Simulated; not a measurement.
Take TlBiS$_{2}$ (space group R-3m, No. 166; a = 4.157 Å, c = 22.334 Å (hexagonal axes)) as the base. Axes: x lies along a and z along c of the hexagonal cell.

All numbers come from PBE, no SOC.

It is then changed as follows: the cell is stretched by 1.20 % along z with no lateral relaxation, atoms relaxed at fixed cell.

Problem. Predict the stress tensor and what it implies for the stiffness.

Solution. Stress of the strained cell less that of the base (GPa, compression positive):
```
  -0.32    0.00    0.00
   0.00   -0.32    0.00
   0.00    0.00   -0.67
```

Then −Δσ_ii/ε with ε = 0.0120 gives relaxed-ion elastic constants: C33 ≈ 56 GPa, C13 ≈ 26 GPa and C23 ≈ 26 GPa.

Whether these cells are dynamically stable was not tested.
